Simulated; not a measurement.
```yaml
crystal:
  lattice:
    - [3.28228, 0.00000, 0.00000]
    - [-1.64114, 2.84254, 0.00000]
    - [0.00000, 0.00000, 27.80000]
  atoms:
    - { symbol: Se, position: [0.66667, 0.33333, 0.32445] }
    - { symbol: Mo, position: [0.33333, 0.66667, 0.38466] }
    - { symbol: Se, position: [0.66667, 0.33333, 0.44486] }
    - { symbol: Se, position: [0.33333, 0.66667, 0.55440] }
    - { symbol: W, position: [0.00000, 0.00000, 0.61495] }
    - { symbol: Se, position: [0.33333, 0.66667, 0.67560] }
```

Methods: PBE+D3(BJ) (plane waves to 420 eV, PAW); PBE (plane waves to 420 eV, PAW); r2SCAN (plane waves to 500 eV, PAW); PBE+D3(BJ) with spin-orbit coupling (plane waves to 420 eV, PAW); HSE06 (plane waves to 420 eV, PAW). Geometries and values that name no level are of the first. Values not marked SOC have no spin–orbit coupling; the runs are not spin-polarised. Its k-point mesh 12×12×1, Fermi–Dirac width 0.01 eV. HSE06 ran on meshes of its own (9×9×1); its edges and gaps are taken over the mesh and over extra points off it, mostly where PBE has its edges. A dipole correction is on.

Task: Name the layers and their stacking, and give its binding, gap and band alignment.

Result: WSe2 (1×1) on MoSe2 (1×1), started at parallel, shifted by (2/3,1/3) (MoSe2 trigonal-prismatic (1H); WSe2 trigonal-prismatic (1H); facing atoms over hollows or bridges; layers strained to one cell).
The step of the vacuum level across the stack (top less bottom) is +0.02 eV, the in-plane strain of WSe2 against the same sheet relaxed alone is -0.1 % and the interaction energy of the frozen layers is -34.2 meV/Å². The interaction energy without the D3 term at this geometry is +6.7 meV/Å² and the interaction energy at r2SCAN, without a dispersion term, at this geometry is -0.4 meV/Å². The r2SCAN gap over the mesh and listed points off it comes out as 1.31 eV and the spacing and interaction energy when relaxed at plain PBE (a flat surface, so the spacing is loose) comes out as 4.3 Å and -0.6 meV/Å². The PBE gap over the mesh and listed points off it is 1.18 eV, indirect (lowest direct gap 1.31 eV) and the valence and conduction edges under the vacuum level of the lower face is 4.96 and 3.77 eV. The HSE06 gap at the same geometry is 1.69 eV, the PBE+SOC gap at the same geometry is 1.01 eV and the valence and conduction offsets, upper less lower, from the shift of the potential inside the sheets is +0.24 and +0.34 eV. The pair of offsets from the separate layers' vacuum levels comes out as +0.22 and +0.32 eV and the alignment comes out as type II (staggered).
